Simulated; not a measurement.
Step 1 of the relaxation of Fe on the Ga site in beta Ga2O3, charge 0: positions (Å) and forces (eV/Å). Method: PBE, PAW (plane waves to 420 eV). Γ-point k-points, spin-polarised from a moment of 5 μB. The relaxation began from host sites, with small random moves. Other starts of this defect can end lower.

```
160
Lattice="12.4550 0.0000 0.0019 0.0000 12.3337 0.0000 -2.7845 0.0000 11.4200" Properties=species:S:1:pos:R:3:forces:R:3 pbc="T T T"
Fe    -0.0282     0.0441     4.5442    1.3850   -1.9611    0.3924
Ga     1.5508     1.5633     1.8480    0.1379   -0.6423   -0.5758
Ga     3.3128    -0.0015     3.9754   -0.3070    0.0094   -0.7409
Ga     4.8244     1.5457     1.1656   -0.0754   -0.0521    0.1304
Ga     6.2457     1.5377     4.5332   -0.0628    0.0139    0.1728
Ga     7.7609     0.0047     1.8013    0.0686   -0.2437   -0.0845
Ga     9.5138     1.5777     3.8717    0.3285   -0.4685    0.5017
Ga    11.1030     0.0037     1.1454   -0.0781   -0.4121    0.8556
O     -0.9367     1.5138     4.2630   -1.3223    2.3943   -0.4653
O      1.8801    -0.0078     0.6184    0.1385    0.3411   -0.0450
O      1.3590    -0.0455     3.1919    0.5148    0.6211    0.3073
O      3.4530     1.5494     2.4819   -0.0414    0.1777    0.3508
O      2.9945     1.5074     5.1164   -0.2845    0.6971   -0.6531
O      5.8134     0.0043     1.4702    0.0836   -0.0757    0.0144
O      5.2469    -0.0007     4.2364    0.1442    0.1030   -0.0159
O      8.1098     1.5386     0.6321    0.0170    0.0794   -0.0948
O      7.6104     1.5343     3.2225   -0.0802    0.1692    0.0034
O      9.6731    -0.0449     2.5250    0.5765    0.5870   -0.6951
O      9.1990     0.0566     5.0991   -0.1523   -0.3529   -0.3241
O     12.1085     1.5440     1.4697   -1.0198    0.3332   -0.0893
Ga    -1.3765    -0.0076    10.2442    0.0059    0.1233    0.3555
Ga     0.1257     1.5921     7.4775   -0.0038   -0.7886    0.6260
Ga     1.9026    -0.0021     9.6191   -0.0671    0.0986   -0.0886
Ga     3.4375     1.5424     6.8898   -0.0947   -0.2168    0.5444
Ga     4.8388     1.5387    10.2495    0.1325   -0.0162    0.0117
Ga     6.3745    -0.0024     7.5131   -0.0315    0.0707   -0.0448
Ga     8.1412     1.5446     9.6256    0.0128   -0.1203   -0.1166
Ga     9.6582    -0.0572     6.8664   -0.4339    1.9821    0.4141
O     -2.3766     1.5411     9.9616   -0.0410    0.0897   -0.1033
O      0.4812     0.0405     6.3764   -0.2458   -0.4659   -0.2589
O     -0.0194     0.0014     8.9413   -0.0804   -0.0455   -0.0222
O      2.0641     1.5415     8.2046    0.0751    0.1203    0.0170
O      1.5627     1.5457    10.8062    0.0089    0.0259   -0.2542
O      4.4344    -0.0019     7.1850    0.1108    0.1001    0.0595
O      3.8444    -0.0007     9.9462    0.1315   -0.0227    0.0878
O      6.7080     1.5384     6.3354   -0.0080    0.0678   -0.1095
O      6.2161     1.5506     8.9355   -0.0518   -0.0135    0.0829
O      8.2864    -0.0002     8.2043    0.1326   -0.0313   -0.1472
O      7.7841     0.0003    10.8064   -0.0783    0.1300   -0.1985
O     10.6464     1.5759     7.1308    0.0540   -1.0070    0.2320
Ga     0.0339     3.1371     4.5529   -0.2355   -1.0228    0.2778
Ga     1.5297     4.6204     1.7939    0.1666    0.1117   -0.2513
Ga     3.2968     3.0922     3.9155    0.1398   -0.2250   -0.0104
Ga     4.8241     4.6302     1.1663    0.0625   -0.1988    0.0679
Ga     6.2305     4.6244     4.5378    0.1817   -0.0380   -0.0139
Ga     7.7660     3.0855     1.8033   -0.2254    0.0495   -0.2783
Ga     9.5260     4.6174     3.9136   -0.1208    0.2102    0.1786
Ga    11.0424     3.0859     1.1725    0.4390   -0.3976   -0.1724
O     -0.9906     4.6176     4.2413   -0.0206    0.5400    0.0497
O      1.8877     3.0850     0.6170    0.0121    0.1115    0.2568
O      1.3365     3.1253     3.2230    0.6837   -0.2164   -0.0036
O      3.4602     4.6254     2.4778   -0.1007   -0.0224    0.1320
O      2.9460     4.6257     5.0844   -0.0110   -0.0648    0.0040
O      5.8284     3.0800     1.4721   -0.0595    0.2011   -0.0253
O      5.2471     3.0815     4.2368   -0.0677   -0.0232    0.0202
O      8.1150     4.6313     0.6240   -0.0031   -0.1625   -0.0167
O      7.6158     4.6266     3.2267   -0.1022   -0.0774    0.0587
O      9.6873     3.0757     2.4890    0.0553    0.0025   -0.0455
O      9.1829     3.0818     5.0979   -0.0147    0.1872   -0.3924
O     12.0471     4.6184     1.4633   -0.0789    0.0386    0.0264
Ga    -1.3815     3.0923    10.2481    0.0161   -0.3265    0.1010
Ga     0.1409     4.6331     7.5043    0.1558   -0.2015    0.1938
Ga     1.9083     3.0909     9.6315   -0.0334   -0.3127   -0.0958
Ga     3.4361     4.6225     6.8767   -0.1124    0.0565    0.1743
Ga     4.8460     4.6221    10.2399    0.1134    0.0853    0.1882
Ga     6.3682     3.0844     7.4968    0.0949   -0.0686    0.1232
Ga     8.1394     4.6250     9.6347   -0.0594    0.0332   -0.1538
Ga     9.6582     3.0895     6.8912   -0.2337   -0.0099   -0.1089
O     -2.3708     4.6286     9.9566   -0.1614    0.0565   -0.0540
O      0.5322     3.0440     6.3454   -0.0298    1.0561   -0.5295
O     -0.0166     3.0899     8.9402    0.0390    0.0676   -0.1428
O      2.0664     4.6269     8.2040    0.0202    0.0298   -0.1687
O      1.5575     4.6178    10.7954    0.0233    0.1256    0.0685
O      4.4246     3.0819     7.1704    0.1220    0.1378    0.0273
O      3.8566     3.0859     9.9489   -0.0894   -0.0461    0.0198
O      6.7112     4.6326     6.3341    0.0333   -0.1197   -0.0931
O      6.2121     4.6335     8.9383    0.1167   -0.0746   -0.0985
O      8.2971     3.0829     8.1899   -0.1951    0.1146    0.1519
O      7.7904     3.0829    10.7902    0.0036    0.0120    0.2601
O     10.6637     4.6206     7.1814    0.0053    0.2555   -0.0679
Ga     0.0152     6.1752     4.5375    0.0091   -0.1111    0.0133
Ga     1.5377     7.7000     1.7909    0.0338    0.4639   -0.0469
Ga     3.2927     6.1741     3.9172    0.1167   -0.0502   -0.1406
Ga     4.8213     7.7053     1.1818   -0.0024    0.1683   -0.1629
Ga     6.2325     7.7140     4.5367    0.0299   -0.0943    0.0636
Ga     7.7595     6.1606     1.7984    0.1342    0.1381   -0.0597
Ga     9.5209     7.7160     3.9206   -0.1423    0.0256   -0.2862
Ga    11.0576     6.1610     1.1740   -0.1511    0.1420   -0.0879
O     -0.9838     7.7150     4.2368   -0.3608   -0.7091   -0.0489
O      1.8765     6.1746     0.6221   -0.0113   -0.2052   -0.0044
O      1.3837     6.1610     3.2306   -0.1548   -0.0202    0.0201
O      3.4491     7.7086     2.4797    0.2301   -0.2128    0.0346
O      2.9569     7.7038     5.0811    0.0693   -0.0047    0.2493
O      5.8272     6.1662     1.4617   -0.0861   -0.0235    0.0260
O      5.2425     6.1580     4.2420   -0.0836    0.1975   -0.0221
O      8.1100     7.7003     0.6270   -0.0401   -0.0004   -0.1091
O      7.6012     7.7138     3.2309    0.0250   -0.0828   -0.0153
O      9.6897     6.1666     2.4929    0.0142   -0.0801   -0.0239
O      9.1856     6.1695     5.0815    0.0610   -0.0026    0.1405
O     12.0466     7.7044     1.4615    0.0282   -0.0769    0.0975
Ga    -1.3751     6.1675    10.2400   -0.0891    0.1155    0.2293
Ga     0.1427     7.7024     7.5098    0.1891    0.1933    0.1126
Ga     1.9113     6.1599     9.6287    0.0289    0.1324   -0.0511
Ga     3.4366     7.7140     6.8792   -0.0526   -0.0612    0.0982
Ga     4.8395     7.7082    10.2436    0.2433   -0.0200    0.1018
Ga     6.3733     6.1596     7.4993    0.0258    0.2108    0.1401
Ga     8.1325     7.6996     9.6289    0.0077    0.2592   -0.0320
Ga     9.6635     6.1708     6.8783   -0.1046   -0.1066    0.1203
O     -2.3715     7.7136     9.9562   -0.1855   -0.2339   -0.0902
O      0.4889     6.1599     6.3385   -0.0554   -0.0303   -0.2107
O     -0.0133     6.1678     8.9442    0.1073    0.0040   -0.2054
O      2.0640     7.7153     8.1897    0.0664   -0.1772    0.0785
O      1.5672     7.7064    10.7912    0.0185   -0.0798    0.2147
O      4.4310     6.1607     7.1844   -0.1071    0.1148   -0.0678
O      3.8527     6.1652     9.9619   -0.1076   -0.0600   -0.0504
O      6.7089     7.7137     6.3344   -0.0037   -0.0721   -0.0774
O      6.2219     7.7133     8.9339   -0.1428   -0.0430    0.0527
O      8.2951     6.1682     8.2045    0.1124   -0.0468   -0.2146
O      7.7922     6.1710    10.7917    0.0249   -0.1274    0.2272
O     10.6584     7.7127     7.1869   -0.0153   -0.1370   -0.0789
Ga    -0.0426     9.2280     4.5260    1.5175    0.8036    0.5310
Ga     1.5893    10.8142     1.8137   -0.4855   -0.2254   -0.2485
Ga     3.3015     9.2439     3.9226   -0.1398    0.3389   -0.0429
Ga     4.8157    10.7908     1.1689   -0.0402    0.0830    0.0605
Ga     6.2391    10.7968     4.5307   -0.0146   -0.1134    0.0231
Ga     7.7667     9.2434     1.7892    0.0826    0.0608    0.0275
Ga     9.4951    10.8251     3.9580    0.3435   -0.1239   -0.4310
Ga    11.0452     9.2432     1.1746    0.1846    0.4483    0.0592
O     -0.9599    10.7806     4.1898   -0.6386    0.0916    0.2613
O      1.8759     9.2514     0.6301    0.0725   -0.1396   -0.2140
O      1.4386     9.2436     3.2326   -0.9380   -0.1640    0.4395
O      3.4500    10.7853     2.4870    0.5572    0.0473    0.0650
O      2.9730    10.8471     5.1024   -0.0377   -0.8332    0.0124
O      5.8214     9.2550     1.4759   -0.0498   -0.1284   -0.0529
O      5.2381     9.2531     4.2359   -0.0169    0.0194    0.0599
O      8.1087    10.7887     0.6321   -0.0703    0.0743   -0.1530
O      7.6118    10.7989     3.2293   -0.2123   -0.0340    0.1494
O      9.6765     9.2555     2.4838    0.0261   -0.1852    0.0502
O      9.1754     9.2522     5.0830    0.0786    0.0468    0.2177
O     12.0973    10.7791     1.4367   -0.5808   -0.0349   -0.0215
Ga    -1.3794     9.2417    10.2446   -0.0186    0.4196    0.4219
Ga     0.1035    10.8076     7.5440    0.5229   -0.0150   -0.2250
Ga     1.9093     9.2445     9.6331   -0.0453    0.1871   -0.1602
Ga     3.4351    10.7987     6.8880   -0.1839    0.0013    0.2266
Ga     4.8536    10.7965    10.2526   -0.1959   -0.1391    0.0710
Ga     6.3675     9.2577     7.5050    0.1183   -0.0843    0.0193
Ga     8.1258    10.7895     9.6328    0.1567    0.0119   -0.0304
Ga     9.6620     9.2425     6.8819   -0.5178   -0.3707    0.0066
O     -2.3845    10.7980     9.9545    0.0009   -0.2635   -0.1481
O      0.5183     9.2361     6.3830   -0.5358    0.3004   -1.0625
O     -0.0158     9.2574     8.9399   -0.0873   -0.0119    0.0546
O      2.0569    10.7922     8.1895    0.0800    0.0111    0.1410
O      1.5605    10.7985    10.7922    0.0507   -0.1213    0.0663
O      4.4321     9.2552     7.1849   -0.0758   -0.0494   -0.0846
O      3.8469     9.2416     9.9540    0.1055    0.2671    0.0374
O      6.7167    10.7954     6.3254    0.0362   -0.0048    0.0446
O      6.2062    10.7949     8.9349    0.0890   -0.0120   -0.0053
O      8.2899     9.2547     8.1888   -0.0129   -0.0591    0.0162
O      7.7840     9.2570    10.7968   -0.0146   -0.1620   -0.0299
O     10.5978    10.7870     7.1666    1.1817   -0.5066    0.2232
```

The cell's energy here lies 0.90 eV above the relaxed end, reached after 5 steps.
